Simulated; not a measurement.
Cell and atoms of liquid or glassy (it is in mid-quench) IGZO (In15Ga15Zn15O60): The frame is taken from the quench, at a set temperature of 1035 K (mean kinetic temperature of the ramp that ends there 1148 K), run with the CHGNet potential and a short-range wall. O atoms were pushed apart under 1.9 Å during the dynamics, to hinder bonds among them. The volume is set by the preparation, not predicted. It is a model cell: composition and starting density were chosen by hand, and all elements were melted together. Levels lie close to the Fermi energy in this frame, and no moments were tried. The stretch lasted under a few ps.

```
CELL_PARAMETERS angstrom
     11.25382     0.00000     0.00000
      0.00000    11.25382     0.00000
      0.00000     0.00000    11.25382
ATOMIC_POSITIONS crystal
  In 0.86407 0.02412 0.19441
  In 0.71491 0.75100 0.19002
  In 0.92306 0.23642 0.03485
  In 0.14311 0.14488 0.19457
  In 0.48024 0.78310 0.44257
  In 0.42577 0.33476 0.74209
  In 0.66783 0.62016 0.89507
  In 0.72525 0.86541 0.66429
  In 0.35375 0.49276 0.50665
  In 0.40276 0.01332 0.72977
  In 0.12071 0.77706 0.70588
  In 0.92297 0.81806 0.93453
  In 0.11707 0.33281 0.44657
  In 0.68237 0.15259 0.64552
  In 0.15404 0.49382 0.74903
  Ga 0.93383 0.95333 0.50479
  Ga 0.16858 0.09026 0.57009
  Ga 0.39763 0.17868 0.01263
  Ga 0.17349 0.64986 0.33982
  Ga 0.46505 0.73937 0.00618
  Ga 0.93819 0.69963 0.44935
  Ga 0.72367 0.39014 0.85890
  Ga 0.36297 0.06437 0.40978
  Ga 0.63939 0.23732 0.09572
  Ga 0.94924 0.27257 0.69138
  Ga 0.80248 0.48686 0.38056
  Ga 0.37042 0.69704 0.74408
  Ga 0.37862 0.29934 0.24783
  Ga 0.57687 0.30487 0.42669
  Ga 0.89858 0.54038 0.01271
  Zn 0.02297 0.85079 0.22562
  Zn 0.51433 0.52725 0.23979
  Zn 0.85843 0.58162 0.69800
  Zn 0.60705 0.54432 0.62864
  Zn 0.17447 0.61195 0.02546
  Zn 0.29329 0.85600 0.21779
  Zn 0.05128 0.39662 0.19867
  Zn 0.17935 0.15493 0.86733
  Zn 0.19907 0.93214 0.98375
  Zn 0.38098 0.47190 0.98441
  Zn 0.67070 0.97340 0.40330
  Zn 0.70553 0.02926 0.91760
  Zn 0.55188 0.01496 0.19255
  Zn 0.83292 0.23201 0.35230
  Zn 0.93652 0.04456 0.81483
  O  0.65120 0.43117 0.30289
  O  0.17006 0.51470 0.46528
  O  0.06864 0.89474 0.85670
  O  0.76100 0.58555 0.08284
  O  0.13282 0.56607 0.19496
  O  0.58606 0.97144 0.78650
  O  0.87142 0.04812 0.38339
  O  0.42248 0.96402 0.30116
  O  0.35274 0.96319 0.55173
  O  0.51258 0.32433 0.10526
  O  0.11542 0.14788 0.01513
  O  0.76274 0.52877 0.55505
  O  0.62572 0.79220 0.02193
  O  0.92588 0.38237 0.35630
  O  0.85380 0.06088 0.64200
  O  0.27723 0.39395 0.66212
  O  0.96679 0.68286 0.62166
  O  0.29888 0.74725 0.36658
  O  0.46624 0.65218 0.60858
  O  0.73451 0.18253 0.21257
  O  0.06807 0.77898 0.39261
  O  0.31056 0.05209 0.90574
  O  0.00131 0.43028 0.66824
  O  0.34240 0.15927 0.15924
  O  0.51633 0.16427 0.69081
  O  0.83766 0.05679 0.99158
  O  0.38916 0.44138 0.33465
  O  0.00877 0.66193 0.96827
  O  0.32081 0.80671 0.05579
  O  0.38399 0.30870 0.90890
  O  0.82874 0.83649 0.47514
  O  0.24528 0.54469 0.89713
  O  0.55750 0.08914 0.02702
  O  0.73928 0.31156 0.99908
  O  0.68233 0.19282 0.46059
  O  0.51506 0.38798 0.55198
  O  0.47067 0.58842 0.06989
  O  0.58193 0.69343 0.29918
  O  0.58711 0.44964 0.78950
  O  0.08221 0.93822 0.59237
  O  0.87659 0.83613 0.12987
  O  0.06459 0.22337 0.58358
  O  0.81697 0.91558 0.81847
  O  0.83207 0.50259 0.85847
  O  0.19103 0.10125 0.39172
  O  0.23137 0.63602 0.68416
  O  0.60254 0.88263 0.51983
  O  0.28450 0.84122 0.76471
  O  0.42718 0.21627 0.38096
  O  0.17896 0.32287 0.27263
  O  0.50132 0.66644 0.84612
  O  0.98443 0.41387 0.02623
  O  0.69163 0.94393 0.22947
  O  0.83747 0.64338 0.34173
  O  0.15242 0.93699 0.16764
  O  0.78473 0.28361 0.73279
  O  0.27126 0.15276 0.70018
  O  0.00301 0.19444 0.82872
  O  0.96945 0.18421 0.20104
  O  0.70636 0.70433 0.73504
```

Method: PBE, scalar-relativistic without spin-orbit coupling (plane waves to 420 eV, PAW). Sampling: the zone centre alone; Fermi-Dirac width 0.1 eV; no spin polarisation. One k-point is coarse where levels lie close to the Fermi energy, as here: forces can move by some tenths of an eV/Å on a denser mesh.

Q: What static pressure (without the ions' kinetic part) does the frame have on this sampling and cutoff?

A: 0.81 GPa

Q: Which atoms bear the largest forces, and how large is the r.m.s. force component?

A: Zn42 (5.01 eV/Å along [-0.89, -0.32, -0.33]), O71 (4.50 eV/Å along [0.75, 0.35, 0.56]), Ga22 (4.38 eV/Å along [-0.19, -0.88, -0.43]), O55 (4.11 eV/Å along [-0.88, 0.29, 0.38]), O96 (3.83 eV/Å along [-0.91, 0.36, 0.19]), O97 (3.70 eV/Å along [0.54, -0.67, 0.52]), In6 (3.69 eV/Å along [0.55, -0.44, -0.71]), In4 (3.48 eV/Å along [0.84, -0.45, 0.29]). The r.m.s. component is 1.17 eV/Å.
